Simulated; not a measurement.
The starting structures come from a database of crystals and need not be the phases stable at ambient conditions.

By PBEsol, the system below comes out a metal.

Given:

```
CELL_PARAMETERS angstrom
      4.34066     0.00000     0.00000
      0.00000     4.34066     0.00000
      2.17033    -2.17033     3.06931
ATOMIC_POSITIONS crystal
  Sn 0.50000 0.50000 0.00000
  Sb 0.00000 0.00000 0.00000
```

Space group of this cell: Fm-3m, rock salt. The cell is taken as given; by PBEsol its mean pressure is -1.4 GPa.

The current runs along the normal of the first two printed vectors, the (001) plane. All runs by the program, plane waves and PAW, without spin-orbit coupling; the base is PBEsol. G/A is the ballistic conductance per area of the perfect crystal, from channels counted on a 22×22 k-mesh across the current and averaged over 0.1 eV about the neutral level. The count on this mesh is grainy, so small differences in the last digit may come from the mesh rather than the strain.

```csv
run,mean pressure (GPa),"G/A, both spins (10¹⁵ S/m²)"
base,-1.4,0.74
all lengths scaled by 0.98,2.3,0.75
all lengths scaled by 1.02,-4.1,0.73
"lengths across the current scaled by 0.98, ions clamped",1.0,0.74
"lengths across the current scaled by 1.02, ions clamped",-3.3,0.75
"lengths along the current scaled by 0.97, ions clamped",0.4,(withheld)
"lengths along the current scaled by 1.03, ions clamped",-2.8,0.74
```

Task: What belongs in the gaps?

Result: 
- lengths along the current scaled by 0.97, ions clamped, G/A, both spins (10¹⁵ S/m²): 0.77
